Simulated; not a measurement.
# Ferromagnetic P4/mmm SrVHO2: response to strain

Base system: SrVHO2 (space group P4/mmm, No. 123; a = 3.936 Å, c = 3.719 Å; the oxyhydride SrVO2H, a synthesised compound that orders antiferromagnetically; run here as a ferromagnet). Axes: x, y, z lie along a, b, c of the conventional cell.

Strains are applied to the cell and any free atomic positions relax; under stress the whole cell relaxes.

The values are results of DFT with PBE, PAW potentials and a 420 eV plane-wave cutoff, spin-orbit coupling left out, not measurements.

Notes on the quantities. energy relative to the base: free energy F.

```json
[
 {"variant": "base", "largest site moment": "1.28 μB", "energy relative to the base": "0 meV/atom", "shortest interatomic distance": "1.859 Å", "space group": "P4/mmm (No. 123)"},
 {"variant": "isotropic strain +1.20 %", "largest site moment": "1.35 μB", "energy relative to the base": "+5.5 meV/atom", "shortest interatomic distance": "1.882 Å", "space group": "P4/mmm (No. 123)"},
 {"variant": "uniaxial stress, 0.5 GPa compression along z", "largest site moment": "1.27 μB", "energy relative to the base": "0.0 meV/atom", "shortest interatomic distance": "1.854 Å", "space group": "P4/mmm (No. 123)"},
 {"variant": "tensor shear ε_xy = −3.47 %", "largest site moment": "1.28 μB", "energy relative to the base": "[?]", "shortest interatomic distance": "1.859 Å", "space group": "Cmmm (No. 65)"}
]
```

Problem. Complete the table.

Solution. 
- tensor shear ε_xy = −3.47 %, energy relative to the base: +18 meV/atom

These values belong to the ferromagnetic state; the real material's antiferromagnetic order may respond differently. Without a gap, meshes like the base's 12×12×13 leave anisotropic stresses uncertain by several tenths of a GPa, and small strain energies with them. Stability under load was not tested beyond the relaxation. No Hubbard U is applied, and correlation can decide whether such a compound is a metal.
